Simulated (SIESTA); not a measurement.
SIESTA is run on LaI (P1, 4 atoms in the cell), and the run fails. The aim is a self-consistent single point with DFT, GGA PBEsol, numerical atomic orbitals DZP, PseudoDojo PBEsol standard norm-conserving potentials (rewritten from UPF to PSML).

Cell that was meant: a = 3.9791 Å, b = 3.9791 Å, c = 9.7743 Å, α = 90.00°, β = 90.00°, γ = 120.00°.

Part of the input:

```
OccupationFunction           FD
ElectronicTemperature        1160.45 K

MaxSCFIterations             4
SCF.Mixer.Method             Broyden
SCF.Mixer.Weight             0.2
SCF.Mixer.History            8
```

Log, with long lists cut:

```
        iscf     Eharris(eV)        E_KS(eV)     FreeEng(eV)     dDmax    Ef(eV) dHmax(eV)
   scf:    1    -2610.446414    -2615.526488    -2615.577284  1.593915 -3.285761  2.261751
   scf:    2    -2616.219575    -2615.902947    -2615.954230  0.056559 -3.211809  1.284865
   scf:    3    -2616.141951    -2616.069482    -2616.122139  0.073483 -3.152107  1.172330
   scf:    4    -2616.133981    -2616.117562    -2616.170375  0.030277 -3.143298  0.458801
SCF_NOT_CONV: SCF did not converge in maximum number of steps (required).
SCF_NOT_CONV: SCF did not converge in maximum number of steps (required).
Geom step, scf iteration, dDmax, dHmax:    0     4      0.030277     0.033721
Geom step, scf iteration, dDmax, dHmax:    0     4      0.030277     0.033721

ABNORMAL_TERMINATION
ABNORMAL_TERMINATION
Stopping Program from Node:    0
Stopping Program from Node:    0
```

Task: What caused this, and what should be changed?

Result: The fault is an iteration limit that is too low. The loop is cut before its threshold is met, so whatever is printed at the end is not self-consistent. To fix it, raise the limit, or leave it to the default. The run ended unconverged after 4 iterations.

An input that runs soundly differs in these lines (not the only fix; some lines may just follow from the change or write a value another way):
```diff
-MaxSCFIterations             4
+MaxSCFIterations             150
```

With that input, the run converged in 15 iterations: free energy E − TS -2616.1844 eV; top of the valence band (on the code's own zero) -3.31 eV; gap on the k-point mesh 0.33 eV; pressure -2.41 GPa; largest force (vector length) 0.279 eV/Å (DFT, GGA PBEsol, numerical atomic orbitals DZP, PseudoDojo PBEsol standard norm-conserving potentials (rewritten from UPF to PSML)).

On the sound input: the starting cell comes from a database of computed structures (which also holds hypothetical and non-ambient phases and stackings), without a prior relaxation at this level. Its atoms were displaced at random from the sites of space group no. 194. Spin-orbit coupling is off. Values carry the incompleteness of an atom-centred basis. The shifted mesh does not hold Γ, so a gap read on it misses any band edge there.
